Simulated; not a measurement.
Starting structure for the (100) surface of cubic CsSnI3 (a phase of room or higher temperature, not the 0 K ground state) in its 1x1 cell (cut with top plane Cs + I, bottom plane Cs + I), relaxed from an ideal cut (the real face may reconstruct), outermost plane spacing 3.14 Å in the ideal cut (one of several cuts of this face), with 1 Cs, 1 I a cell over the bulk's ratio, from a spin-polarised start.

```yaml
crystal:
  lattice:
    - [6.27647, 0.00000, 0.00000]
    - [0.00000, 6.27647, 0.00000]
    - [0.00000, 0.00000, 29.00000]
  atoms:
    - { symbol: Cs, position: [0.00000, 0.00000, 0.28357] }
    - { symbol: I, position: [0.50000, 0.50000, 0.28357] }
    - { symbol: I, position: [0.00000, 0.50000, 0.39179] }
    - { symbol: I, position: [0.50000, 0.00000, 0.39179] }
    - { symbol: Sn, position: [0.50000, 0.50000, 0.39179] }
    - { symbol: Cs, position: [0.00000, 0.00000, 0.50000] }
    - { symbol: I, position: [0.50000, 0.50000, 0.50000] }
    - { symbol: I, position: [0.00000, 0.50000, 0.60821] }
    - { symbol: I, position: [0.50000, 0.00000, 0.60821] }
    - { symbol: Sn, position: [0.50000, 0.50000, 0.60821] }
    - { symbol: Cs, position: [0.00000, 0.00000, 0.71643] }
    - { symbol: I, position: [0.50000, 0.50000, 0.71643] }
```

The numbers are results of PBE (plane waves to 420 eV, PAW), not measurements.

Model: 12-atom slab, Cs3I7Sn2, 12.6 Å thick at the start, 4x4x1 mesh, Fermi-Dirac 0.025 eV, dipole correction, all atoms relaxed; symmetry of the start imposed; spin-polarised from one start with parallel moments (other orders not tried), no spin-orbit, no U.

Which atoms move most when this structure relaxes, how far, and what energy is gained?

the energy falls by 0.31 eV. The run ends with a moment of 0.0 μB a cell. Moves over a fifth of the largest (Å, atoms counted from 1):

```tsv
atom	Δx	Δy	Δz
Cs1	0.00	0.00	0.67
Cs11	0.00	0.00	-0.67
```

Path of the relaxation:

```tsv
step	E − E_final (eV)	largest force component (eV/Å)
1	0.310	0.392
2	0.172	0.295
3	0.063	0.168
4	0.011	0.124
5	0.000	0.025
6	0.000	0.004
```
